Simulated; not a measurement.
**How far PBE and r2SCAN part for W, x(Ta) = 0.75, 4 atoms, Cmmm**

Start from W in the bcc (W type) structure (space group Im-3m, No. 229; a = 3.184 Å).

(Cell as relaxed with PBE.)

Levels (PAW): PBE (420 eV, scalar-relativistic without spin-orbit coupling); r2SCAN (500 eV, no spin-orbit coupling).

Each level relaxes its own structure.

```json
[
 {"base": "volume per atom", "PBE": "16.13 Å³", "r2SCAN": "15.92 Å³"},
 {"base": "lattice parameter a", "PBE": "3.184 Å", "r2SCAN": "3.169 Å"},
 {"base": "band gap", "PBE": "zero", "r2SCAN": "zero"}
]
```

Now apply this change: a fraction x = 0.75 of the W sites is given to Ta, ordered in a cell of 4 atoms (starting symmetry Cmmm) and fully relaxed.

```csv
quantity,PBE,r2SCAN
volume per atom,17.65 Å³,17.42 Å³
mixing energy (to 0.01 eV only: unlike meshes or grids),-0.02 eV/atom,-0.03 eV/atom
```

PBE's volume per atom lies 0.23 Å³ above r2SCAN's (1.3 %). Neither level is exact; r2SCAN is the comparison here, not a measurement.

These are small ordered cells, not random alloys; other orderings at the same x differ. Whether these cells are dynamically stable was not tested. All final runs are without spin polarisation. An odd electron count without spin: Ta3W.
